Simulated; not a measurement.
SrTe: biaxial strain −3.00 %, plane normal [001], relaxed out of plane

The parent structure is SrTe in the rock salt structure (space group Fm-3m, No. 225; a = 6.607 Å). Axes: x, y, z lie along the cube axes.

Now apply this change: compressive biaxial strain of 3.00 % in the plane normal to [001], as in epitaxy on a mismatched substrate; the out-of-plane cell vector and the atoms relax.

All numbers come from PBEsol, scalar-relativistic without spin-orbit coupling. k-mesh 9×9×9 (Γ-centred); smearing 0.05 eV (Fermi–Dirac).

The volume per atom drops by 1.89 Å³, from 36.05 Å³ to 34.16 Å³ and the space group changes from Fm-3m (No. 225) to I4/mmm (No. 139). The shortest interatomic distance decreases by 0.187 bohr (6.242 bohr → 6.055 bohr) and the energy grows by 22 meV/atom. The pressure (mean of the normal stresses, compression positive) goes from zero to 2.31 GPa and the band gap decreases by 0.18 eV (1.57 eV → 1.39 eV). The gap character is indirect, Γ → X and the valence-band top at Γ (three highest levels, from the VBM) goes from 0.00, 0.00, 0.00 eV to 0.00, 0.00, -0.07 eV. The valley order (the lowest conduction-band minima on the path, energy above the VBM, named in the base's zone) changes from X along ⟨100⟩ 1.57 eV; Γ 2.82 eV to X along [100] 1.39 eV; X along [001] 1.40 eV and the out-of-plane strain comes out as +0.72 %. The ratio −ε⊥/ε∥ is 0.24.

Final structure (turned so that z lies along the plane normal):

```
SrTe
1.0
    4.53147     0.00000     0.00000
    0.00000     4.53147     0.00000
    2.26574    -2.26574     3.32721
Sr Te
1 1
Direct
  0.00000   0.00000   0.00000
  0.50000   0.50000   0.00000
```

With Te present, leaving out spin-orbit coupling can change the band edges. Whether these cells are dynamically stable was not tested. Labels are those of the standard path for the cell's own space group.
